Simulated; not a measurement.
Effect of non-magnetic on Sr2CrO4

Take Sr$_{2}$CrO$_{4}$ (space group I4/mmm, No. 139; a = 3.751 Å, c = 12.520 Å; ferromagnetic; a cell from a computed database, its experimental status unchecked) as the base.

It is then changed as follows: spin polarisation is switched off and the cell is relaxed again.

All numbers come from PBEsol, without spin-orbit coupling. Γ-centred 15×15×15 mesh, Fermi–Dirac width 0.05 eV, for the changed cell.

The lattice parameter a falls by 5.08 pm (375.1 pm → 370.1 pm) and the c/a ratio grows by 0.0896 to 3.427. The space group (of the atoms, moments ignored) remains I4/mmm (No. 139) and the shortest interatomic distance decreases by 2.54 pm (187.6 pm → 185.0 pm). The energy grows by 0.04 eV/atom (to 0.01 eV only: unlike meshes or grids) and the band gap remains zero.

Final structure:

```
CELL_PARAMETERS angstrom
     -1.85026     1.85026     6.34118
      1.85026    -1.85026     6.34118
      1.85026     1.85026    -6.34118
ATOMIC_POSITIONS crystal
  Sr 0.64693 0.64693 0.00000
  Sr 0.35307 0.35307 0.00000
  Cr 0.00000 0.00000 0.00000
  O  0.84185 0.84185 0.00000
  O  0.15815 0.15815 0.00000
  O  0.50000 0.00000 0.50000
  O  0.00000 0.50000 0.50000
```

Cost of the whole job for the changed cell (relaxation, final SCF and bands): roughly 9 core-minutes.

The magnetic state is the one reached from the starting moments; the real material's order can differ, and small cells can't hold many antiferromagnetic ones. Whether these cells are dynamically stable was not tested. No Hubbard U is applied, and correlation can decide whether such a compound is a metal. Spin-polarised in the final run: base; the other runs are not.
